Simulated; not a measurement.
Consider In2HgTe4 (space group I-4, No. 82).

```xyz
7
Lattice="-3.1157 3.1157 6.2023 3.1157 -3.1157 6.2023 3.1157 3.1157 -6.2023" Properties=species:S:1:pos:R:3 pbc="T T T"
In     0.0000     3.1157     3.1012
Hg     0.0000     0.0000     0.0000
Te     1.7527     1.3815     1.7335
Te     1.3815     4.4787    -1.7335
Te     1.3630     1.7342     7.9358
Te     1.7342    -1.3630     4.4688
In     0.0000     0.0000     6.2023
```

Cartesian axes are those of the cell as printed.

Method: PBEsol (PAW; 420 eV plane waves; no SOC).

For the base:

- Band gap: 0.50 eV
- Shortest interatomic distance: 2.805 Å
- Valence-band top at Γ: 0.00, 0.00, -0.28 eV

Perturbation: tensor shear ε_xz = +1.60 % (engineering shear γ = 0.0320), atoms relaxed at fixed cell.

Problem. Estimate the effect on the band gap, shortest interatomic distance, stress and valence-band top at Γ.

Solution. The band gap falls by 0.04 eV, from 0.50 eV to 0.46 eV; the shortest interatomic distance falls by 0.0055 Å (2.805 Å → 2.800 Å); the stress (xx, yy, zz, yz, xz, xy; compression positive) comes out as (0.05, 0.00, 0.03, 0.00, -0.64, 0.00) GPa; the valence-band top at Γ (three highest levels, from the VBM) becomes 0.00, -0.05, -0.34 eV (base: 0.00, 0.00, -0.28 eV).

Spin-orbit coupling, missing from the scalar runs, can matter with Hg and Te. The cells carry an imposed strain or load. Stability against distortions was not tested.
